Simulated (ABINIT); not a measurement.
ABINIT is run on NaNbO₃ (Pnma, 20 atoms in the cell), and the run fails. The aim is a self-consistent single point with DFT, revPBE, plane waves, PAW (JTH v2.0 PBE PAW, files made for PBE).

Cell that was meant: a = 5.5375 Å, b = 7.8051 Å, c = 5.4894 Å, α = 90.00°, β = 90.00°, γ = 90.00°.

Part of the input:

```
natom 20
ntypat 3
znucl 11 41 8
typat 1 1 1 1 2 2 2 2 3 3 3 3 3 3 3 3 3 3 3
xcart
         5.4512496232    1.9512687500    2.7401941994
         0.0862183768    5.8538062500    2.7491968006
```

Output (repeated stretches shortened):

```
 Netcdf library supports MPI-IO
-instrng: 51 lines of input have been read from file run.abi

 For atom type 1, psp file is ./Na.GGA_PBE-JTH.xml
 For atom type 2, psp file is ./Nb.GGA_PBE-JTH.xml
 For atom type 3, psp file is ./O.GGA_PBE-JTH.xml

 inpspheads: deduce mpsang = 3, n1xccc = 1.

=======================================================
 invars1m : enter jdtset= 0

--- !WARNING
src_file: m_parser.F90
src_line: 353
message: |
    Attempted to read ndig: 5 integer digits
    from string(1:ndig)= `XCART` to initialize an integer variable
    iomsg: Bad integer for item 1 in list input
...

--- !ERROR
src_file: m_parser.F90
src_line: 2071
mpi_rank: 0
message: |
    An error occurred reading data for keyword ` TYPAT`,
    looking for 20 elements.
    There is a problem with the input string:
     XCART 5.4512496232 1.9512687500 2.7401941994 0.0862183768 5.8538062500 2.7491968006 2.8549523768 5.8538062500 5.4848896994 2.6825156232 1.9512687500 0.0045013006 2.7687340000 0.0000000000 2.7446955000 0.0000000000 0.0000000000 0.0000000000 [...]
    Maybe a disagreement between the declared dimension of the array,
    and the number of items provided.
    Action: correct your input file and especially the keyword:  TYPAT
...

 abinit_abort: decision taken to exit. Check above messages for more info
Abort(13) on node 0 (rank 0 in comm 0): application called MPI_Abort(MPI_COMM_WORLD, 13) - process 0

--- !ERROR
src_file: m_parser.F90
src_line: 2071
mpi_rank: 0
message: |
    An error occurred reading data for keyword ` TYPAT`,
    looking for 20 elements.
    There is a problem with the input string:
     XCART 5.4512496232 1.9512687500 2.7401941994 0.0862183768 5.8538062500 2.7491968006 2.8549523768 5.8538062500 5.4848896994 2.6825156232 1.9512687500 0.0045013006 2.7687340000 0.0000000000 2.7446955000 0.0000000000 0.0000000000 0.0000000000 [...]
    Maybe a disagreement between the declared dimension of the array,
    and the number of items provided.
    Action: correct your input file and especially the keyword:  TYPAT
...
```

Question: From the messages shown, name the fault and mend the input.

Answer: The fault is a list of atom types shorter than the atom count. Every atom needs a type. To fix it, complete the list. The program stopped before any SCF iteration.

The sound input it was made from differs as follows (other fixes are possible):
```diff
-typat 1 1 1 1 2 2 2 2 3 3 3 3 3 3 3 3 3 3 3
+typat 1 1 1 1 2 2 2 2 3 3 3 3 3 3 3 3 3 3 3 3
```

With that input, the run converged in 18 iterations: free energy E − TS -16778.83 eV; top of the valence band (on the code's own zero) 4.27 eV; gap on the k-point mesh 2.59 eV; pressure 5.57 GPa; largest force (vector length) 0.066 eV/Å (DFT, revPBE, plane waves, PAW (JTH v2.0 PBE PAW, files made for PBE)).

On the sound input: the starting cell comes from a database of computed structures (which also holds hypothetical and non-ambient phases and stackings), without a prior relaxation at this level. Its lattice was rescaled by a random factor within 2.5 % of one. The potentials were made for another functional than the one used. With a pressure of about 6 GPa the cell is away from its equilibrium volume at this level. The shifted mesh does not hold Γ, so a gap read on it misses any band edge there.
